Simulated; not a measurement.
How far PBE and PBEsol part for SiO$_{2}$, uniaxial strain ε_zz = +1.57 %

Base system: SiO2 (space group P4_2/nmc, No. 137; a = 2.836 Å, c = 9.691 Å). Axes: x, y, z lie along a, b, c of the conventional cell.

(Cell as relaxed with PBE. It is a stack of separate SiO2 sheets along z, in which each Si bonds to four O and each O to two Si. Stretching along z mainly widens the space between sheets, and neither level includes a dispersion correction for the weak binding there.)

Levels (PAW): PBE (420 eV, no spin-orbit coupling); PBEsol (420 eV, no SOC).

Each level relaxes its own structure.

```tsv
base	PBE	PBEsol
volume per atom	12.99 Å³	11.41 Å³
lattice parameter a	2.836 Å	2.821 Å
band gap	5.04 eV	5.03 eV
```

It is then changed as follows: the cell is stretched by 1.57 % along z with no lateral relaxation; the atoms relax in the strained cell.

| quantity | PBE | PBEsol |
|---|---|---|
| band gap | 5.05 eV | (withheld) |
| smallest direct gap | 5.34 eV | (withheld) |
| pressure | -0.06 GPa | (withheld) |
| energy relative to the base (free energy F) | +0.1 meV/atom | (withheld) |

### Question
What does PBEsol give?

### Answer

- band gap, PBEsol: 5.04 eV
- smallest direct gap, PBEsol: 5.35 eV
- pressure, PBEsol: -0.18 GPa
- energy relative to the base (free energy F), PBEsol: +0.1 meV/atom

The two levels agree within about 0.01 eV on the band gap and the smallest direct gap, and to the digits shown on the energy relative to the base; PBE's pressure lies 0.12 GPa above PBEsol's. Neither level is exact; PBEsol is the comparison here, not a measurement.

Relaxations can't break the symmetry they start with, and stability was not tested. This layered SiO2 is a hypothetical model phase, not quartz or another known form of silica.
